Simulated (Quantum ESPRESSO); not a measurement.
Worked example: zone-centre phonon calculation of HgS (F-43m, 2 atoms in the cell) in Quantum ESPRESSO.

Method: PBE, PseudoDojo standard norm-conserving (PBE) pseudopotentials (plane waves; Quantum ESPRESSO).

```
HgS
1.0
    0.00000     2.91038     2.91038
    2.91038     0.00000     2.91038
    2.91038     2.91038     0.00000
Hg S
1 1
Direct
  0.00000   0.00000   0.00000
  0.25000   0.25000   0.25000
```

Reference input (self-consistent single point, DFT, PBE, plane waves, PseudoDojo standard norm-conserving (PBE) pseudopotentials): ecutwfc = 70 Ry; occupations = smearing; smearing = fd; degauss = 0.0036749 Ry; potentials = {Hg: Hg.upf, S: S.upf}; K_POINTS = automatic 7 7 7 0 0 0; conv_thr = 1e-10 Ry; mixing_beta = 0.7. This run's input differs from it in these lines:

```diff
@@ -13,3 +13,3 @@
     ntyp = 2
-    ecutwfc = 70
+    ecutwfc = 84
     occupations = 'smearing'
```

Step 2 (ph.x):

```fortran
phonons at the zone centre
&INPUTPH
    prefix = 'HgS'
    outdir = './tmp/'
    tr2_ph = 1.0d-14
    fildyn = 'dyn.G'
/
0.0 0.0 0.0
```

Step 3 (dynmat.x):

```fortran
&INPUT
    fildyn = 'dyn.G'
    asr = 'simple'
/
```

The program printed (abridged):

Output of step 1:

```
     Self-consistent Calculation

     iteration #  1     ecut=    84.00 Ry     beta= 0.70

---- Real-time Memory Report at c_bands before calling an iterative solver
            80 MiB given to the printing process from OS
            50 MiB allocation reported by mallinfo(arena+hblkhd)
------------------

     Threshold (ethr) on eigenvalues was too large:
     Diagonalizing with lowered threshold

---- Real-time Memory Report at c_bands before calling an iterative solver
            86 MiB given to the printing process from OS
            53 MiB allocation reported by mallinfo(arena+hblkhd)
------------------

   [... lines left out ...]

---- Real-time Memory Report at c_bands before calling an iterative solver
            96 MiB given to the printing process from OS
            68 MiB allocation reported by mallinfo(arena+hblkhd)
------------------

     total energy              =    -355.26369812 Ry
     estimated scf accuracy    <          5.0E-09 Ry

     iteration #  8     ecut=    84.00 Ry     beta= 0.70

---- Real-time Memory Report at c_bands before calling an iterative solver
            98 MiB given to the printing process from OS
            69 MiB allocation reported by mallinfo(arena+hblkhd)
------------------
     End of self-consistent calculation

     the Fermi energy is     8.6515 ev

!    total energy              =    -355.26369813 Ry
     estimated scf accuracy    <          4.5E-11 Ry
     smearing contrib. (-TS)   =      -0.00005538 Ry
     internal energy E=F+TS    =    -355.26364274 Ry

     convergence has been achieved in   8 iterations

     Forces acting on atoms (cartesian axes, Ry/au):

     atom    1 type  1   force =     0.00000000   -0.00000000   -0.00000000
     atom    2 type  2   force =     0.00000000    0.00000000    0.00000000

     Total force =     0.000000     Total SCF correction =     0.000000

          total   stress  (Ry/bohr**3)                   (kbar)     P=       53.41
   0.00036310   0.00000000   0.00000000           53.41        0.00        0.00
   0.00000000   0.00036310   0.00000000            0.00       53.41        0.00
  -0.00000000   0.00000000   0.00036310           -0.00        0.00       53.41

   JOB DONE.
```

Output of step 2:

```
     Reading xml data from directory:

     ./tmp/HgS.save/

     G-vector sticks info
     --------------------
     sticks:   dense  smooth     PW     G-vecs:    dense   smooth      PW
     Sum        1393    1393    409                34621    34621    5329

     Reading collected, re-writing distributed wavefunctions in ./tmp/

     Number and degeneracy of irreps per q-point
       N         xq(1)         xq(2)         xq(3)   N irreps
       1   0.000000000   0.000000000   0.000000000       2
        3   3

     Calculation of q =    0.0000000   0.0000000   0.0000000

     phonons at the zone centre

     bravais-lattice index     =            0
     lattice parameter (alat)  =       7.7779  a.u.
     unit-cell volume          =     332.7158 (a.u.)^3
   [... lines left out ...]
     Using radial grid of 1262 points,  7 beta functions with:

     ./S.upf
     Pseudo is Norm-conserving + core correction, Zval =  6.0
     Using radial grid of 1148 points,  6 beta functions with:

     Mode symmetry, T_d (-43m)  point group:

     Atomic displacements:
     There are    2 irreducible representations

     Representation     1      3 modes -  To be done

     Representation     2      3 modes -  To be done

     Alpha used in Ewald sum =   2.8000
     Representation #   1 modes #   1   2   3

     Self-consistent Calculation

      iter #   1   av.it.:   7.3
      thresh= 1.000E-02 alpha_mix =  0.700 |ddv_scf|^2 =  1.135E-07

      iter #   2   av.it.:  16.2
      thresh= 3.369E-05 alpha_mix =  0.700 |ddv_scf|^2 =  1.686E-08

   [... 3 blocks of this kind left out ...]

      iter #   6   av.it.:  16.5
      thresh= 3.000E-08 alpha_mix =  0.700 |ddv_scf|^2 =  1.122E-15
     End of self-consistent calculation

     Convergence has been achieved

     Representation #   2 modes #   4   5   6

     Self-consistent Calculation

      iter #   1   av.it.:  10.4
      thresh= 1.000E-02 alpha_mix =  0.700 |ddv_scf|^2 =  6.094E-06

      iter #   2   av.it.:  16.1
      thresh= 2.469E-04 alpha_mix =  0.700 |ddv_scf|^2 =  1.637E-06

   [... 4 blocks of this kind left out ...]

      iter #   7   av.it.:  15.7
      thresh= 1.138E-08 alpha_mix =  0.700 |ddv_scf|^2 =  5.941E-16

     End of self-consistent calculation

     Convergence has been achieved

     Number of q in the star =    1
     List of q in the star:
          1   0.000000000   0.000000000   0.000000000

     Diagonalizing the dynamical matrix

     q = (    0.000000000   0.000000000   0.000000000 )

 **************************************************************************
   [... lines left out ...]
     freq (    3) =       0.250399 [THz] =       8.352427 [cm-1]
     freq (    4) =       5.622933 [THz] =     187.560870 [cm-1]
     freq (    5) =       5.622933 [THz] =     187.560870 [cm-1]
     freq (    6) =       5.622933 [THz] =     187.560870 [cm-1]
 **************************************************************************

     Mode symmetry, T_d (-43m)  point group:

     freq (   1-   3) =          8.4  [cm-1]   --> T_2  G_15 P_4   I+R
     freq (   4-   6) =        187.6  [cm-1]   --> T_2  G_15 P_4   I+R
   JOB DONE.
```

Output of step 3:

```
     diagonalizing the dynamical matrix ...

 q =      0.00000000     0.00000000     0.00000000
 **************************************************************************
     freq (    1) =      -0.000000 [THz] =      -0.000003 [cm-1]
 ( -0.063328   0.000000     0.110771   0.000000    -0.695499   0.000000   )
 ( -0.063328   0.000000     0.110771   0.000000    -0.695499   0.000000   )
     freq (    2) =      -0.000000 [THz] =      -0.000002 [cm-1]
 ( -0.637035   0.000000     0.288742   0.000000     0.103992  -0.000000   )
 ( -0.637035   0.000000     0.288742   0.000000     0.103992  -0.000000   )
     freq (    3) =       0.000000 [THz] =       0.000002 [cm-1]
 ( -0.300293   0.000000    -0.635891   0.000000    -0.073934   0.000000   )
 ( -0.300293   0.000000    -0.635891   0.000000    -0.073934   0.000000   )
     freq (    4) =       5.612004 [THz] =     187.196305 [cm-1]
 (  0.157824   0.000000    -0.000000   0.000000    -0.000000   0.000000   )
 ( -0.987467   0.000000    -0.000000   0.000000    -0.000000   0.000000   )
     freq (    5) =       5.612004
     Polarizability (A^3 units)
     multiply by 1.000000 for Clausius-Mossotti correction
         0.000000    0.000000    0.000000
         0.000000    0.000000    0.000000
         0.000000    0.000000    0.000000

     IR activities are in (D/A)^2/amu units

# mode   [cm-1]    [THz]      IR
    1     -0.00   -0.0000    0.0000
    2     -0.00   -0.0000    0.0000
    3      0.00    0.0000    0.0000
    4    187.20    5.6120    0.0000
    5    187.20    5.6120    0.0000
    6    187.20    5.6120    0.0000

   JOB DONE.
```

The run converged in 8 iterations. 

Summary of the result:
```
Quantity                                                                  Result
--------------------------------------------------------  ----------------------
Free energy E − TS                                                 -4833.6089 eV
Fermi level (on the code's own zero)                                     8.65 eV
Pressure                                                                5.34 GPa
Zone-centre frequencies (cm⁻¹; negative means imaginary)  0, 0, 0, 187, 187, 187
```

The starting cell has typed, rounded lattice constants, without a prior relaxation at this level. Its lattice was rescaled by up to half a per cent.

No Born charges or dielectric constant were computed, so the three optical frequencies lack LO–TO splitting. The zero IR activities are placeholders for the same reason: the optical T₂ modes are infrared-active by symmetry.
